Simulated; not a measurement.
Unnamed-code run on TlRh₃ (P6_3/mmc, 8 atoms in the cell): self-consistent single point

Level of theory: PBEsol, PAW files made with PBE (plane waves; the unnamed code).

The input file:

Unnamed-code input:
```yaml
crystal:
  lattice:
    - [5.711970, 0.000000, 0.000000]
    - [-2.855985, 4.946711, 0.000000]
    - [0.000000, 0.000000, 4.571290]
  atoms:
    - { symbol: Tl, position_ang: [2.855988, 1.648902, 1.142823] }
    - { symbol: Tl, position_ang: [-0.000003, 3.297809, 3.428468] }
    - { symbol: Rh, position_ang: [1.374900, 0.793799, 3.428468] }
    - { symbol: Rh, position_ang: [1.481085, 4.152912, 1.142823] }
    - { symbol: Rh, position_ang: [-0.000000, 1.587597, 1.142823] }
    - { symbol: Rh, position_ang: [2.855985, 3.359114, 3.428468] }
    - { symbol: Rh, position_ang: [4.337070, 0.793799, 3.428468] }
    - { symbol: Rh, position_ang: [-1.481085, 4.152912, 1.142823] }
kpoints:
  mp_grid: { grid: [5, 5, 5] }
hamiltonian:
  xc: pbesol
  pseudopotentials: { paw: { folder: ./paw }, kind: paw }
scf:
  occupations: { method: fermi_dirac, width: 0.1 }
output:
  forces: true
  eigenvalues: true
  stress: true
```

Output (repeated stretches shortened):

```
WARN the atoms were moved onto the symmetric positions of the space group found under crystal.symmetry.tolerance 1.0e-5 (fractional …
WARN basis.ecutwfc = 420 eV, the default
WARN dft: RAYON_NUM_THREADS=1 ignored (pool sized by the plan → 1); use --threads N
Pseudopotentials: kind: paw
Pseudopotential: Tl, paw, valence charge 13
Pseudopotential: Rh, paw, valence charge 17
Crystal: 8 atoms, lattice volume = 129.164 Å³
Basis set: ecut = 420 eV, 2583 PW (Γ), exchange–correlation on 80×80×64 points (8 copies of the dense FFT grid, shifted against one another)
Bands: 77, of which v1, the nominal top of the filled ones, is band 64 counted from 1 (63 counted from 0)
Symmetry: 24 space group operations
Space group: P63/mmc (ITA 194), of the structure as read, at distance tolerance 5.1e-5 Å
k-points: 15 of 125
PAW frozen core: Tl, regenerated for the run's functional, and the local potential with it
PAW frozen core: Rh, regenerated for the run's functional, and the local potential with it
Initial density: superposition of atomic densities (chi_scale 0.1, normalization cell, long waves kept (reshape's long-wave potential 0.01 eV rms))
Initial wavefunctions: pseudopotential atomic-orbital guess
Eigensolver: davidson
Functional: x = pbesol(κ = 0.804, μ = 0.12345679012345678), c = pbesol(β = 0.046)
SCF iter   1: F=—  HF=-60632.830335 eV  |F-HF|=—  |Δ(HF+E_count)|=         —  Δρ=1.25e-1  dr2=2.56e1  ethr=3.10e-3  ⟨swp⟩=5.4  Hψ=3529  notcnv=0  defer=10
all-band conjugate gradients solve this SCF's bands
preconditioner: auto → Kerker (q_TF=auto, 2.724 Å⁻¹)
SCF iter   2: F=—  HF=-60627.950272 eV  |F-HF|=—  |Δ(HF+E_count)|=    4.88e0  Δρ=5.30e-2  dr2=5.22e0  ethr=3.10e-3  ⟨swp⟩=2.3  Hψ=2202  notcnv=0  defer=24
SCF iter   3: F=—  HF=-60626.827974 eV  |F-HF|=—  |Δ(HF+E_count)|=    1.12e0  Δρ=1.01e-2  dr2=1.91e-1  ethr=3.10e-3  ⟨swp⟩=2.1  Hψ=1770  notcnv=0  defer=23
SCF iter   4: F=—  HF=-60626.791025 eV  |F-HF|=—  |Δ(HF+E_count)|=   3.69e-2  Δρ=1.90e-3  dr2=1.20e-2  ethr=1.49e-4  ⟨swp⟩=2.3  Hψ=2075  notcnv=0  defer=23
SCF iter   5: F=—  HF=-60626.788149 eV  |F-HF|=—  |Δ(HF+E_count)|=   2.88e-3  Δρ=6.79e-4  dr2=7.67e-4  ethr=9.38e-6  ⟨swp⟩=2.0  Hψ=1487  notcnv=0  defer=23
SCF iter   6: F=—  HF=-60626.787926 eV  |F-HF|=—  |Δ(HF+E_count)|=   2.23e-4  Δρ=1.52e-4  dr2=2.98e-5  ethr=5.99e-7  ⟨swp⟩=2.0  Hψ=1562  notcnv=0  defer=23
SCF iter   7: F=—  HF=-60626.787961 eV  |F-HF|=—  |Δ(HF+E_count)|=   3.55e-5  Δρ=3.41e-5  dr2=1.02e-6  ethr=2.33e-8  ⟨swp⟩=2.0  Hψ=1483  notcnv=0  defer=23
SCF iter   8: F=-60626.787961 eV  HF=-60626.787961 eV  |F-HF|=1.06e-8  |Δ(HF+E_count)|=   3.14e-8  Δρ=7.19e-6  dr2=4.85e-8  ethr=7.81e-11  ⟨swp⟩=10.1  Hψ=4753  notcnv=0
SCF 1 converged in 8 iterations: F = -60626.787961 eV  dr2 = 4.85e-8
SCF converged after 8 iterations
Free energy (F): -60626.787961 eV
Harris-Foulkes:  -60626.787961 eV  (|F-HF|=1.06e-8)
Internal energy: -60626.496953 eV  (E = F + TS)
E sigma→0 (E₀):  -60626.642457 eV
Entropy (-TS):   -0.291009 eV (-36.376 meV/atom)
Fermi energy:    18.642303 eV
--- Per-component energies (eV) ---
  E_band       = -584.922942
  E_kinetic    = 3755.197551
  E_local      = -11308.398186  (includes V_loc(G=0)·N_el)
  E_nonlocal   = 2447.147159
  E_hartree    = 4251.638259
  E_xc         = -1562.708839
  E_vxc        = -1751.256887  (∫ρ·V_xc dr)
  E_paw        = -41328.349399  (= ΣΔE_a)
  E_vpaw       = -2230.896195  (= ΣTr[D̂ρ^β])
  E_aug_tail   = 0.000798  (compensation charges beyond the density's cutoff)
  E_ewald      = -16882.758164
  E_core_change = 1.733868  (= ΣΔE_core)
  E_smearing   = -0.291009  (= −TS)
  E_closure    = 0.000000  (closes the sum)
  Σ components = -60626.787961   (vs F -60626.787961, Δ=0.00e0)
--- Forces (eV/Å), atoms counted from 1 ---
  atom   1  Tl    -0.00000000     0.00000000     0.00000000
  atom   2  Tl     0.00000000    -0.00000000     0.00000000
  atom   3  Rh    -0.10373521    -0.05989155     0.00000000
  atom   4  Rh     0.10373521     0.05989155     0.00000000
  atom   5  Rh    -0.00000000    -0.11978310     0.00000000
  atom   6  Rh     0.00000000     0.11978310     0.00000000
  atom   7  Rh     0.10373521    -0.05989155     0.00000000
  atom   8  Rh    -0.10373521     0.05989155     0.00000000
  max |Σ_I F_I| component: 1.39e-17 eV/Å
--- Stress (GPa, compression-positive) ---
       -9.530643      -0.000000       0.000000
        0.000000      -9.530643       0.000000
        0.000000       0.000000      -8.911014
  P = ⅓ Tr σ = -9.3241 GPa (-93.241 kbar)
  The stress holds the Pulay correction. Without it, at fixed plane waves, as pw.x and ABINIT print it: P = -9.3800 GPa
--- Band table (eV; the first three rows and the last of 15) ---
  k-point 0: bands = ["-59.3793", "-59.3378", "-59.3378", "-59.3302", "-59.3136", "-59.3136", "-27.4848", "-27.4345", "-27.3644", "-27.3644", "-27.3615", "-27.3615", "-27.3558", "-27.3339", "-27.3339", "-27.2664", "-27.1869", "-27.1869", "-27.1469", [...]
  k-point 1: bands = ["-59.3746", "-59.3355", "-59.3355", "-59.3349", "-59.3159", "-59.3159", "-27.4680", "-27.4332", "-27.4188", "-27.4188", "-27.3629", "-27.3629", "-27.3465", "-27.2862", "-27.2862", "-27.2551", "-27.1769", "-27.1769", "-27.1584", [...]
  k-point 2: bands = ["-59.3623", "-59.3472", "-59.3294", "-59.3294", "-59.3219", "-59.3219", "-27.4410", "-27.4356", "-27.4356", "-27.4321", "-27.4111", "-27.4111", "-27.3048", "-27.2277", "-27.2254", "-27.2157", "-27.2157", "-27.1885", "-27.1773", [...]
  k-point 14: bands = ["-59.3549", "-59.3402", "-59.3355", "-59.3331", "-59.3257", "-59.3229", "-27.4312", "-27.4167", "-27.4081", "-27.3941", "-27.3853", "-27.3681", "-27.2627", "-27.2606", "-27.2193", "-27.2165", "-27.2058", "-27.2041", [...]
```

The run converged in 8 iterations.

The starting cell comes from a database of computed structures (which also holds hypothetical and non-ambient phases and stackings), without a prior relaxation at this level. Spin-orbit coupling is off. Spin polarisation is off. With a pressure of about -9 GPa the cell is away from its equilibrium volume at this level. The unnamed code's pressure includes its estimate of the finite-basis (Pulay) stress.
